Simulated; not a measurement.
MgO in the rock salt type, held in plane at the (001) lattices named and relaxed along the normal. Left out are strains over 5 % and unequal in-plane strains.

Levels used, each named beside its values: PBE (plane waves to 420 eV, PAW); r2SCAN (plane waves to 500 eV, PAW); PBE with spin-orbit coupling (plane waves to 420 eV, PAW); HSE06 (plane waves to 420 eV, PAW); HSE06 with spin-orbit coupling (plane waves to 420 eV, PAW). Geometries and values that name no level are of the first. Values not marked SOC have no spin–orbit coupling; the runs are not spin-polarised; PBE gaps are too small against experiment. HSE06 ran on meshes of its own (7×7×5, 6×6×4, 6×6×5, 5×5×4); its edges and gaps are taken over the mesh and over extra points off it, mostly where PBE has its edges.

```
in-plane lattice of  in-plane strain (%)  strain along the normal (%)
-------------------  -------------------  ---------------------------
AlN                               -4.300                         3.33
VN                                -3.270                         2.44
MgO -3 %                          -3.000                         2.22
MgO -2 %                          -2.000                         1.44
ZnO -3 %                          -1.260                         0.88
MgO -1 %                          -1.000                         0.70
ZnO -2 %                         -0.2400                     withheld
ZnO -1 %                          0.7800                        -0.52
MgO +1 %                           1.000                        -0.65
ZnO                                1.800                        -1.14
TiC                                1.870                        -1.19
MgO +2 %                           2.000                        -1.27
MgO +3 %                           3.000                        -1.85
ZnO +2 %                           3.830                        -2.31
TaN                                3.900                        -2.34
ZnO +3 %                           4.850                        -2.84
```

Fit y = a + b x to the rows shown by least squares, with x the second column and y the third, and predict the withheld row.

The fit gives a = 0.160 and b = -0.670, with a root-mean-square miss of 0.138 on the rows shown. At x = -0.2400 it predicts 0.32; the run gives 0.16, a miss of +0.16.
